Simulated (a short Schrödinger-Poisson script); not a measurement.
Structure: MOS inversion layer, ZrO2 on p-type Si(100), at 300 K.

From the gate side: 10.7 nm ZrO2; 620 nm Si, acceptors 4.8e17 cm⁻³.

Constants are typed, rounded textbook-type inputs, not results; the design itself was drawn at random and stands for no fabricated device. ZrO2: permittivity 25, conduction-band edge (eV) 1.45, gap (eV) 5.7, electron mass (mₑ) 0.3. Si: permittivity 11.7, conduction-band edge (eV) 0, gap (eV) 1.124, Nv at 300 K (cm⁻³) 3.1e19.

Channel valleys (confinement mass, in-plane density-of-states mass, number): Δ2 0.916, 0.19, 2; Δ4 0.19, 0.417, 4. At the gate the conduction-band edge of layer 1 lies 1.52 eV − eVg above the Fermi level of the channel; the field vanishes at the back. Gaps are held at their typed values at every temperature. Mesh 0.03 nm at interfaces.

From a short Schrödinger-Poisson script (our own, NumPy): 1D Poisson equation in equilibrium, electrons quantum, Hartree (BenDaniel-Duke, 12 states a valley, the channel's in-plane mass for all, wave functions ending at the dielectric), parabolic valleys, classical holes, full ionisation, no traps, pinning or gate leakage.

| Vg (V) | electrons (cm⁻²) | C (μF/cm²) | Δ2 E0 (meV from the Fermi level) | Δ4 E0 (meV from the Fermi level) |
|---|---|---|---|---|
| 0.15 | 4.12e9 | 0.211 | 189.9 | 248.9 |
| 0.2 | 2.09e10 | 0.281 | 147.4 | 207.5 |
| 0.25 | 8.99e10 | 0.515 | 109.2 | 170.6 |
| 0.3 | 2.68e11 | 0.858 | 80.1 | 143.1 |
| 0.35 | 5.56e11 | 1.11 | 60.2 | 125.1 |
| 0.4 | 9.16e11 | 1.27 | 46.0 | 113.1 |
| 0.45 | 1.32e12 | 1.36 | 35.3 | 104.5 |
| 0.5 | 1.75e12 | 1.43 | 26.6 | 98.0 |
| 0.55 | 2.19e12 | 1.47 | 19.3 | 92.9 |
| 0.6 | 2.66e12 | 1.51 | 12.9 | 88.6 |
| 0.65 | 3.13e12 | 1.53 | 7.2 | 85.0 |
| 0.7 | 3.61e12 | 1.55 | 2.0 | 81.8 |
| 0.75 | 4.09e12 | 1.57 | -2.8 | 79.1 |
| 0.8 | 4.58e12 | 1.59 | -7.3 | 76.6 |
| 0.85 | 5.08e12 | 1.60 | -11.6 | 74.3 |
| 0.9 | 5.58e12 | 1.61 | -15.6 | 72.2 |
| 0.95 | 6.08e12 | 1.62 | -19.4 | 70.3 |

Gate voltages with under 1e9 electrons/cm² are left out.

### Question
At Vg = 0.95 V the lowest Δ2 subband lies at -19.4 meV from the Fermi level. How many electrons does it hold, and what share of all?

### Answer
The two-dimensional density of states is g m/(πħ²) = 1.59e11 cm⁻² meV⁻¹ (both spins), kT = 25.9 meV, so n = D kT ln(1 + exp(−E/kT)) = 4.67e12 cm⁻², 0.77 of the 6.08e12 cm⁻² in all.

### Question
Compare the slope of the sheet density between 0.85 and 0.95 V with the geometric capacitance of the layers between gate and channel.

### Answer
q Δn/ΔV = 1.60 μF/cm²; ε0/Σ(t/ε) = 2.07 μF/cm². The ratio is 0.77: the channel acts as a further capacitance in series.
